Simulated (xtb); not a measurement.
xtb 6.7.1, GFN2-xTB: Ti(OMe)(NMe2)2(OSiH3) (C[O][Ti]([O][SiH3])([N](C)C)[N](C)C), 29 atoms. The geometry is a generated start, not checked to be a minimum at this level.

| Item | Value |
|---|---|
| run flags | --grad |
| method | GFN2-xTB |
| --acc | 1 (default) |
| --etemp (K) | 300 (default) |
| basis functions | 74 |
| valence electrons | 68 |

```xyz
29

Ti     0.0449    -0.0062    -0.1286
O     -1.0447    -1.3421    -0.3045
C     -0.8152    -2.6884    -0.5464
H     -0.6445    -3.2316     0.3989
H     -1.6930    -3.1357    -1.0412
H      0.0642    -2.8321    -1.1997
N      0.2022     0.4158     1.6892
C      0.6718    -0.7495     2.4136
C     -0.9891     0.9607     2.3088
H      0.9277    -0.4824     3.4522
H     -0.0972    -1.5500     2.4590
H      1.5745    -1.1388     1.9250
H     -1.8368     0.2438     2.2719
H     -0.8000     1.1997     3.3672
H     -1.2728     1.8810     1.7905
N     -0.7110     1.4809    -0.8989
C     -2.1062     1.5034    -1.2714
C      0.0804     2.3865    -1.7012
H     -2.5318     2.5128    -1.1449
H     -2.2544     1.2147    -2.3287
H     -2.6607     0.8071    -0.6334
H      0.0709     2.1006    -2.7718
H     -0.3111     3.4162    -1.6321
H      1.1152     2.3810    -1.3380
O      1.6855    -0.2748    -0.7255
Si     3.0249    -1.0764    -1.0311
H      4.0825    -0.6419    -0.0961
H      3.4208    -0.8197    -2.4303
H      2.8030    -2.5347    -0.8525
```

Charge 0 and multiplicity 1 are set for this test and not shown to be the ground state.

One run each on 1 thread. Values of broydamp tried: 0.02, 0.05, 0.1, 0.2, 0.4 (default), 0.6, 0.8, 1.

Task: Which value of broydamp needs the fewest SCC iterations, and what happens away from it?

Result: Fewest SCC iterations: 0.4 (default) with 13. The count rises to 24 at 0.02. All converge to one solution.

```
broydamp       SCC iterations            end
-------------  --------------  -------------
0.02                       24  same solution
0.05                       20  same solution
0.1                        18  same solution
0.2                        15  same solution
0.4 (default)              13  same solution
0.6                        15  same solution
0.8                        15  same solution
1                          17  same solution
```
